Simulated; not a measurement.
Amorphous hafnia (Hf₄₀O₈₀), 120 atoms at 8.93 g/cm³, one PBE-relaxed geometry, zone centre. Methods: PBE, scalar-relativistic without spin-orbit coupling; r2SCAN, scalar-relativistic without spin-orbit coupling. Plane waves to 420 eV (r2SCAN 500 eV). At PBE the levels at the filled edge of the gap are localised (band-tail or defect states). All rungs ran without spin polarisation.

A CHGNet melt-quench gave the starting glass, which DFT then relaxed. O atoms were pushed apart under 1.9 Å during the dynamics, to hinder bonds among them. The hot cell started wider than the set density and was brought back towards it in steps. It is the lowest in DFT energy of 8 quenches. It is a model cell: composition and starting density were chosen by hand, and all elements were melted together. No dispersion term was used. Its density started from a set value of 8.93 and ended at 8.93 g/cm³. The quench (nominally 480 K/ps over its main leg) was far faster than any real one, so the model tends to hold more defects than a real film. One small periodic cell is one sample of the glass; other quenches scatter about these values. The volume was held where the preparation left it and the shape relaxed, at a PBE pressure of -2.3 GPa (tension). Stress components on the final sampling reach 2.4 GPa.

The relaxation ran on the zone centre alone. At PBE the level gap is 3.78 eV on a 2×2×2 Γ-centred mesh, and the spacing at the zone centre alone 3.84 eV.

Task: What zone-centre spacing does r2SCAN give, roughly?

Result: 4.31 eV (+0.47 eV against PBE).

The highest filled and the lowest empty state spread over these numbers of atoms (participation numbers): PBE: 9.5 and 23.7; r2SCAN: 10.9 and 23.5.
